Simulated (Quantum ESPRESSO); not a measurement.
Quantum ESPRESSO run on AgCl (Fm-3m, 2 atoms in the cell): zone-centre phonon calculation.

Level of theory: PBE, GBRV 1.5 ultrasoft (PBE) pseudopotentials (plane waves; Quantum ESPRESSO).

```xyz
2
Lattice="-2.7611 0.0000 2.7611 0.0000 2.7611 2.7611 -2.7611 2.7611 0.0000" Properties=species:S:1:pos:R:3 pbc="T T T"
Ag     0.0000     0.0000     0.0000
Cl    -2.7611     2.7611     2.7611
```

Reference input (self-consistent single point, DFT, PBE, plane waves, GBRV 1.5 ultrasoft (PBE) pseudopotentials): ecutwfc = 40 Ry; ecutrho = 320 Ry; occupations = smearing; smearing = fd; degauss = 0.00147 Ry; potentials = {Ag: ag_pbe_v1.4.uspp.F.UPF, Cl: cl_pbe_v1.4.uspp.F.UPF}; K_POINTS = automatic 8 8 8 0 0 0; conv_thr = 1e-09 Ry; mixing_beta = 0.3. This run's input differs from it in these lines:

```diff
@@ -13,7 +13,6 @@
   ntyp = 2,
-  ecutwfc = 40,
-  ecutrho = 320,
-  occupations = 'smearing',
-  smearing = 'fd',
-  degauss = 0.00147,
+  ecutwfc = 48,
+  ecutrho = 384,
+  occupations = 'fixed',
+  nbnd = 19,
 /
```

Step 2 (ph.x):

```fortran
phonons at the zone centre
&INPUTPH
  prefix = 'agcl',
  outdir = './tmp/',
  tr2_ph = 1.0d-14,
  fildyn = 'dyn.G',
  epsil = .true.,
/
0.0 0.0 0.0
```

Step 3 (dynmat.x):

```fortran
&INPUT
  fildyn = 'dyn.G',
  asr = 'crystal',
/
```

The program printed (abridged):

Output of step 1:

```
     Self-consistent Calculation

     iteration #  1     ecut=    48.00 Ry     beta= 0.30

     negative rho (up, down):  1.552E-02 0.000E+00

     total energy              =    -328.82855677 Ry
     estimated scf accuracy    <       0.70991161 Ry

     iteration #  2     ecut=    48.00 Ry     beta= 0.30

     negative rho (up, down):  1.524E-02 0.000E+00

     total energy              =    -328.97678594 Ry
     estimated scf accuracy    <       0.00527330 Ry

     iteration #  3     ecut=    48.00 Ry     beta= 0.30

     negative rho (up, down):  1.474E-02 0.000E+00

     total energy              =    -328.97650751 Ry
     estimated scf accuracy    <       0.00222227 Ry

   [... 6 blocks of this kind left out ...]

     iteration # 10     ecut=    48.00 Ry     beta= 0.30

     negative rho (up, down):  1.473E-02 0.000E+00

     total energy              =    -328.97670137 Ry
     estimated scf accuracy    <          1.4E-09 Ry

     iteration # 11     ecut=    48.00 Ry     beta= 0.30

     negative rho (up, down):  1.473E-02 0.000E+00
     End of self-consistent calculation

     highest occupied, lowest unoccupied level (ev):     8.3459    9.2517

!    total energy              =    -328.97670137 Ry
     estimated scf accuracy    <          2.6E-10 Ry

     convergence has been achieved in  11 iterations

     negative rho (up, down):  1.473E-02 0.000E+00

     Forces acting on atoms (cartesian axes, Ry/au):

     atom    1 type  1   force =     0.00000000    0.00000000    0.00000000
     atom    2 type  2   force =     0.00000000    0.00000000    0.00000000

     Total force =     0.000000     Total SCF correction =     0.000000

     negative rho (up, down):  1.473E-02 0.000E+00
          total   stress  (Ry/bohr**3)                   (kbar)     P=       21.57
   0.00014664  -0.00000000  -0.00000000           21.57       -0.00       -0.00
  -0.00000000   0.00014664   0.00000000           -0.00       21.57        0.00
  -0.00000000   0.00000000   0.00014664           -0.00        0.00       21.57

   JOB DONE.
```

Output of step 2:

```
     Reading xml data from directory:

     ./tmp/agcl.save/

     G-vector sticks info
     --------------------
     sticks:   dense  smooth     PW     G-vecs:    dense   smooth      PW
     Sum        1429     721    223                35989    12675    2133

     negative rho (up, down):  1.473E-02 0.000E+00
     Reading collected, re-writing distributed wavefunctions in ./tmp/

     Number and degeneracy of irreps per q-point
       N         xq(1)         xq(2)         xq(3)   N irreps
       1   0.000000000   0.000000000   0.000000000       2
        3   3

     Calculation of q =    0.0000000   0.0000000   0.0000000

     phonons at the zone centre

     bravais-lattice index     =            2
     lattice parameter (alat)  =      10.4355  a.u.
   [... lines left out ...]
                                                       1.300   1.300

     Mode symmetry, O_h (m-3m)  point group:

     Electric field:
     Dielectric constant
     Born effective charges as d Force / d E

     Atomic displacements:
     There are    2 irreducible representations

     Representation     1      3 modes -  To be done

     Representation     2      3 modes -  To be done

     Alpha used in Ewald sum =   2.8000

     negative rho (up, down):  1.473E-02 0.000E+00
     Electric Fields Calculation

      iter #   1   av.it.:   8.2
      thresh= 1.000E-02 alpha_mix =  0.700 |ddv_scf|^2 =  2.468E-08

      iter #   2   av.it.:  16.4
      thresh= 1.571E-05 alpha_mix =  0.700 |ddv_scf|^2 =  3.023E-09

   [... 3 blocks of this kind left out ...]

      iter #   6   av.it.:  17.0
      thresh= 2.142E-08 alpha_mix =  0.700 |ddv_scf|^2 =  8.320E-16

     End of electric fields calculation
          Dielectric constant in cartesian axis

          (       5.129028142      -0.000000000      -0.000000000 )
          (      -0.000000000       5.129028142       0.000000000 )
          (      -0.000000000       0.000000000       5.129028142 )

          Effective charges (d Force / dE) in cartesian axis without acoustic sum rule applied (asr)

           atom    1  Ag    Mean Z*:        1.43631
      Ex  (        1.43631        0.00000       -0.00000 )
      Ey  (        0.00000        1.43631        0.00000 )
      Ez  (       -0.00000        0.00000        1.43631 )
           atom    2  Cl    Mean Z*:       -1.43493
      Ex  (       -1.43493       -0.00000        0.00000 )
      Ey  (       -0.00000       -1.43493        0.00000 )
      Ez  (       -0.00000        0.00000       -1.43493 )

          Effective charges Sum: Mean:        0.00138
   [... lines left out ...]
     freq (    3) =       0.428965 [THz] =      14.308721 [cm-1]
     freq (    4) =       3.426840 [THz] =     114.307074 [cm-1]
     freq (    5) =       3.426840 [THz] =     114.307074 [cm-1]
     freq (    6) =       3.426840 [THz] =     114.307074 [cm-1]
 **************************************************************************

     Mode symmetry, O_h (m-3m)  point group:

     freq (   1-   3) =         14.3  [cm-1]   --> T_1u G_15  G_4- I
     freq (   4-   6) =        114.3  [cm-1]   --> T_1u G_15  G_4- I
   JOB DONE.
```

Output of step 3:

```
     diagonalizing the dynamical matrix ...

 q =      0.00000000     0.00000000     0.00000000
 **************************************************************************
     freq (    1) =      -0.000000 [THz] =      -0.000002 [cm-1]
 (  0.057215  -0.000000     0.692176  -0.000000     0.132734   0.000000   )
 (  0.057215  -0.000000     0.692176  -0.000000     0.132734   0.000000   )
     freq (    2) =      -0.000000 [THz] =      -0.000001 [cm-1]
 ( -0.026270   0.000000    -0.130984   0.000000     0.694372  -0.000000   )
 ( -0.026270   0.000000    -0.130984   0.000000     0.694372  -0.000000   )
     freq (    3) =      -0.000000 [THz] =      -0.000001 [cm-1]
 (  0.704298   0.000000    -0.061116   0.000000     0.015117   0.000000   )
 (  0.704298   0.000000    -0.061116   0.000000     0.015117   0.000000   )
     freq (    4) =       3.448845 [THz] =     115.041096 [cm-1]
 (  0.025850   0.000000    -0.308926   0.000000     0.037063   0.000000   )
 ( -0.078658   0.000000     0.940009   0.000000    -0.112776   0.000000   )
     freq (    5) =       3.448845 [THz] =     115.041096 [cm-1]
 (  0.299857   0.000000     0.034661   0.000000     0.079760   0.000000   )

     Polarizability (A^3 units)
     multiply by 0.420815 for Clausius-Mossotti correction
        13.833312   -0.000000   -0.000000
        -0.000000   13.833312    0.000000
        -0.000000    0.000000   13.833312

     IR activities are in (D/A)^2/amu units

# mode   [cm-1]    [THz]      IR
    1     -0.00   -0.0000    0.0000
    2     -0.00   -0.0000    0.0000
    3     -0.00   -0.0000    0.0000
    4    115.04    3.4488    1.7821
    5    115.04    3.4488    1.7821
    6    115.04    3.4488    1.7821

   JOB DONE.
```

The run converged in 11 iterations. 

Summary of the result:
```
Quantity                                                                                                  Result
----------------------------------------------------------------------------------------  ----------------------
Free energy E − TS                                                                                 -4475.9560 eV
Top of the valence band (on the code's own zero)                                                         8.35 eV
Gap on the k-point mesh                                                                                  0.91 eV
Pressure                                                                                                2.16 GPa
Zone-centre frequencies (cm⁻¹; negative means imaginary)                                  0, 0, 0, 115, 115, 115
ε∞ at this k-point mesh, which may be far from converged in small-gap cells (xx, yy, zz)        5.13, 5.13, 5.13
Born charges at this mesh (mean of the diagonal, e)                                            Ag 1.44, Cl -1.44
```

The starting cell has typed, rounded lattice constants, without a prior relaxation at this level. Its lattice was rescaled by up to half a per cent. The frequencies listed for the zone centre hold no LO-TO term.
